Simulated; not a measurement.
**Computed paths: O vacancy in theta Al2O3, neutral cell**

Defect migration in theta Al2O3: O vacancy, neutral cell. The numbers are results of PBE, PAW (plane waves to 420 eV), not measurements.

Settings: 120 host sites, the relaxed PBE lattice, the Γ point alone, smearing 0.01 eV, spin-restricted, no image-charge correction. Static, classical nuclei. The host's phase is taken as given; its stability against other phases was not computed. The charge state is imposed; whether it is stable for some Fermi level was not computed. Forms of the defect that were not tried may lie lower.

Barriers: single points on a 2×2×2 k-point mesh shifted by half a step at the bands' geometries (they differ from the bands' own by up to 0.34 eV, and are uncertain by about as much).

```tsv
Route	Start site over the lowest site run (eV)	Hop (Å)	Forward barrier (eV)	Backward barrier (eV)	Neighbours at the start	Neighbours at the saddle	Saddle order	Forward, on the band's own sampling (eV)
a nearby O atom hops onto the vacant site	0.29	2.96	3.13	3.13	Al at 1.78, 2 Al at 1.88 Å	Al at 1.78, 2 Al at 1.92 Å	not checked, on a symmetry element	2.79
a nearby O atom hops onto the vacant site	0.29	2.69	3.22	3.51	2 Al at 1.77, Al at 1.88 Å	Al at 1.76, Al at 1.82, Al at 2.15 Å	not checked	3.09
a nearby O atom hops onto the vacant site (strongly reconstructed ends)	0.29	2.75	3.61	3.42	Al at 1.82, Al at 1.95, Al at 2.02, Al at 2.06 Å	Al at 1.78, Al at 1.88 Å	not checked	3.40
a nearby O atom hops onto the vacant site	0.29	2.79	3.74	4.03	Al at 1.77, Al at 1.81, Al at 1.89 Å	Al at 1.69, Al at 1.92, Al at 1.96 Å	not checked	3.49
a nearby O atom hops onto the vacant site (strongly reconstructed ends)	0.29	2.49	3.86	3.68	Al at 1.84, Al at 1.98, 2 Al at 2.01 Å	2 Al at 1.70 Å	not checked, on a symmetry element	3.62
a nearby O atom hops onto the vacant site (strongly reconstructed ends)	0.48	2.53	3.99	3.99	Al at 1.83, Al at 1.95, Al at 2.01, Al at 2.04 Å	2 Al at 1.72 Å	not checked, on a symmetry element	3.79
```

Paths come from climbing-image nudged elastic band runs. Of the routes that converged and passed our checks, the lowest saddle point lies 3.42 eV above the lowest of the sites run (a nearby O atom hops onto the vacant site); other sites, such as split forms, and other routes may lie lower. A band can be held on a symmetry element, so unchecked saddle points there may be too high.
